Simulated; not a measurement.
Start of a relaxation of a bare Ni wire along [100], 9 atoms a period:

```yaml
crystal:
  lattice:
    - [15.00000, 0.00000, 0.00000]
    - [0.00000, 15.00000, 0.00000]
    - [0.00000, 0.00000, 3.52000]
  atoms:
    - { symbol: Ni, position: [0.38267, 0.38267, 0.00000], spin: 1.1 }
    - { symbol: Ni, position: [0.38267, 0.50000, 0.50000], spin: 1.1 }
    - { symbol: Ni, position: [0.38267, 0.61733, 0.00000], spin: 1.1 }
    - { symbol: Ni, position: [0.50000, 0.38267, 0.50000], spin: 1.1 }
    - { symbol: Ni, position: [0.50000, 0.50000, 0.00000], spin: 1.1 }
    - { symbol: Ni, position: [0.50000, 0.61733, 0.50000], spin: 1.1 }
    - { symbol: Ni, position: [0.61733, 0.38267, 0.00000], spin: 1.1 }
    - { symbol: Ni, position: [0.61733, 0.50000, 0.50000], spin: 1.1 }
    - { symbol: Ni, position: [0.61733, 0.61733, 0.00000], spin: 1.1 }
```

Method: PBE (plane waves to 420 eV, PAW). Mesh 1×1×18. Collinear spin, started with parallel moments. One-dimensional cell, images about 11 Å apart. An idealised model, cut from the bulk lattice. No Hubbard term is applied. Fermi–Dirac width 0.05 eV. Atoms and the period are free.

Q: What does it relax into, and how much energy is released?

A: The free energy falls by 2.964 eV a period.

```yaml
crystal:
  lattice:
    - [15.00000, 0.00000, 0.00000]
    - [0.00000, 15.00000, 0.00000]
    - [0.00000, 0.00000, 2.42465]
  atoms:
    - { symbol: Ni, position: [0.36399, 0.36399, 0.00000] }
    - { symbol: Ni, position: [0.35969, 0.50000, 0.50000] }
    - { symbol: Ni, position: [0.36399, 0.63601, 0.00000] }
    - { symbol: Ni, position: [0.50000, 0.35969, 0.50000] }
    - { symbol: Ni, position: [0.50000, 0.50000, 0.00000] }
    - { symbol: Ni, position: [0.50000, 0.64031, 0.50000] }
    - { symbol: Ni, position: [0.63601, 0.36399, 0.00000] }
    - { symbol: Ni, position: [0.64031, 0.50000, 0.50000] }
    - { symbol: Ni, position: [0.63601, 0.63601, 0.00000] }
```
